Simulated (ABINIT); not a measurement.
ABINIT run on Re (P-3m1, 2 atoms in the cell): self-consistent single point.

Method: PBE, norm-conserving pseudopotentials (PseudoDojo nc-sr-05 PBE standard) (plane waves; ABINIT 10.0.3).

```xyz
2
Lattice="1.3731 -2.3783 0.0000 1.3731 2.3783 0.0000 0.0000 0.0000 4.4377" Properties=species:S:1:pos:R:3 pbc="T T T"
Re     1.3731     0.7928     1.1594
Re     1.3731    -0.7928     3.3283
```

Reference input (self-consistent single point, DFT, PBE, plane waves, norm-conserving pseudopotentials (PseudoDojo nc-sr-05 PBE standard)): pseudos = [Re.upf]; ecut = 36 Ha; occopt = 7; tsmear = 0.00367493 Ha; ngkpt = 6 6 4; nshiftk = 1; shiftk = 0 0 0; potentials = PseudoDojo nc-sr-05 PBE standard; nband = 21; kptopt = 2; nstep = 80; tolvrs = 1e-10. This run's input differs from it in these lines:

```diff
@@ -19,3 +19,3 @@
 tsmear 0.00367493
-nband 21
+nband 15
 kptopt 2
```

Output (repeated stretches shortened):

```
--- !BeginCycle
solver: {iscf: 7, nstep: 80, nline: 4, wfoptalg: 0, }
tolerances: {tolvrs: 1.00E-10, }
...

     iter   Etot(hartree)      deltaE(h)  residm     vres2
 ETOT  1  -173.33455891818    -1.733E+02 1.584E-01 3.484E+01
 ETOT  2  -173.55825221751    -2.237E-01 1.373E-01 2.734E+01
 ETOT  3  -173.55893981491    -6.876E-04 1.249E-02 5.707E+01
 ETOT  4  -173.56700981625    -8.070E-03 4.848E-03 2.321E-01
 ETOT  5  -173.56797620326    -9.664E-04 2.898E-03 2.194E-01
   [... 71 lines left out ...]
 ETOT 77  -173.57115254921    -6.416E-08 1.030E-06 5.606E-06
 ETOT 78  -173.57115260752    -5.832E-08 3.806E-07 7.857E-06
 ETOT 79  -173.57115266247    -5.494E-08 8.776E-07 5.993E-06
 ETOT 80  -173.57115271327    -5.081E-08 3.225E-07 2.596E-06

 Cartesian components of stress tensor (hartree/bohr^3)
  sigma(1 1)= -6.42651844E-04  sigma(3 2)= -1.61460471E-06
  sigma(2 2)= -6.17483583E-04  sigma(3 1)=  4.02634127E-06
  sigma(3 3)= -4.79147460E-04  sigma(2 1)= -2.37080255E-05
 scprqt:  WARNING -
  nstep=   80 was not enough SCF cycles to converge;
  potential residual=  2.596E-06 exceeds tolvrs=  1.000E-10

 ----iterations are completed or convergence reached----

 reduced coordinates (array xred) for    2 atoms
       0.333333333300      0.666666666700      0.261267000000
       0.666666666700      0.333333333300      0.750000000000
   [... lines left out ...]
 Fermi (or HOMO) energy (hartree) =   0.68494   Average Vxc (hartree)=  -0.54294
   [... lines left out ...]
 prteigrs : prtvol=0 or 1, do not print more k-points.

--- !EnergyTerms
kinetic             :  4.76252699695896E+01
hartree             :  1.87213842355117E+01
xc                  : -3.46615470815605E+01
Ewald energy        : -1.40986244188648E+02
psp_core            :  8.32119989960184E+00
local_psp           : -8.02530423270111E+01
non_local_psp       :  7.66182677924365E+00
internal            : -1.73571152713273E+02
'-kT*entropy'       : -8.75380638836128E-15
total_energy        : -1.73571152713273E+02
total_energy_eV     : -4.72311126350355E+03
band_energy         : -1.29931515531023E+01
...

-Cartesian components of stress tensor (GPa)         [Pressure=  1.7057E+01 GPa]
- sigma(1 1)= -1.89074668E+01  sigma(3 2)= -4.75033026E-02
- sigma(2 2)= -1.81669912E+01  sigma(3 1)=  1.18459030E-01
- sigma(3 3)= -1.40970026E+01  sigma(2 1)= -6.97514076E-01

 Calculation completed.
```

The run ended unconverged after 80 iterations. Its 15 bands just hold the 30 electrons, so every band is full at every k-point and the partial occupations of a metal are impossible. The printed energy, Fermi level and stress are therefore not those of metallic Re.

The starting cell has typed, rounded lattice constants, without a prior relaxation at this level. Its lattice was rescaled by up to half a per cent. One atom was moved a little off its site on purpose.

Cost on one core of a shared machine: roughly 6 min.
